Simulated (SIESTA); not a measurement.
## Several settings converged on MoS₂ (R3m, 3 atoms in the cell)

```
CELL_PARAMETERS angstrom
      1.60011     0.92382     6.51451
     -1.60011     0.92382     6.51451
      0.00000    -1.84765     6.51451
ATOMIC_POSITIONS crystal
  Mo 0.00234 0.00234 0.00234
  S  0.41294 0.41294 0.41294
  S  0.25330 0.25330 0.25330
```

Base method: GGA PBE, numerical atomic orbitals TZP, PseudoDojo PBE standard norm-conserving potentials (rewritten from UPF to PSML) run with SIESTA 5.4.2.

Base settings: XC.functional = GGA; XC.authors = PBE; potentials = PseudoDojo PBE standard; PAO.BasisSize = TZP; PAO.EnergyShift = 0.01 Ry; MeshCutoff = 350 Ry; kgrid.MonkhorstPack = 4 4 4; OccupationFunction = FD; ElectronicTemperature = 10 meV; MaxSCFIterations = 150.

Core times come from one kind of shared machine, to one figure; runs under 30 s give none.

**The k-point mesh**

The second cell is the first with its lattice scaled by 0.98.

Only quantities that move along the ladder and can be compared are tabulated.

```csv
kgrid.MonkhorstPack,free energy less the last step's (meV/atom),energy of the compressed cell less the first (meV/atom),pressure (GPa),largest difference of a force vector from the last step's (eV/Å),core time / last (rough)
2 2 2,297.83,43.63,1.44,0.690,1.0
3 3 3,-7.76,23.31,-1.17,0.169,1.0
4 4 4,-16.92,23.03,-1.21,0.022,1.0
6 6 6,0.12,25.68,-0.86,0.005,0.8
8 8 8,0.00,25.72,-0.86,0.000,1
```

Coarsest kgrid.MonkhorstPack that holds the free energy within 2 meV/atom of the last step, with all finer ones: 6 6 6; the step before is off by 17 meV/atom.

Coarsest kgrid.MonkhorstPack that holds the pressure within 0.1 GPa of the last step, with all finer ones: 6 6 6; the step before is off by 0.35 GPa.

Coarsest kgrid.MonkhorstPack that holds the energy of the compressed cell less the first within 1 meV/atom of the last step, with all finer ones: 6 6 6; the step before is off by 2.7 meV/atom.

Two neighbours can agree and both be off: 3 3 3 and 4 4 4 differ by 0.28 meV/atom in the energy of the compressed cell less the first, yet both lie more than 2 meV/atom from the last step.

**The width of Fermi-Dirac smearing**

The mesh stays at the base's, so the ladder's end is converged at best in this setting alone.

Only quantities that move along the ladder and can be compared are tabulated; pressure and forces are left out.

```tsv
ElectronicTemperature	free energy less the last step's (meV/atom)	core time / last (rough)
1000 meV	-640.84	1.0
500 meV	-68.67	1
200 meV	-1.00	0.9
100 meV	-0.01	1
20 meV	0.00	1
```

Widest ElectronicTemperature that holds the free energy within 0.5 meV/atom of the last step, with all finer ones: 100 meV; the step before is off by 1.00 meV/atom.

On the base run: the starting cell comes from a database of computed structures (which also holds hypothetical and non-ambient phases and stackings), without a prior relaxation at this level. Its lattice was rescaled by up to half a per cent. One atom was moved a little off its site on purpose. Spin polarisation is off. Values carry the incompleteness of an atom-centred basis. In the base run, forces exceed 1 eV/Å.
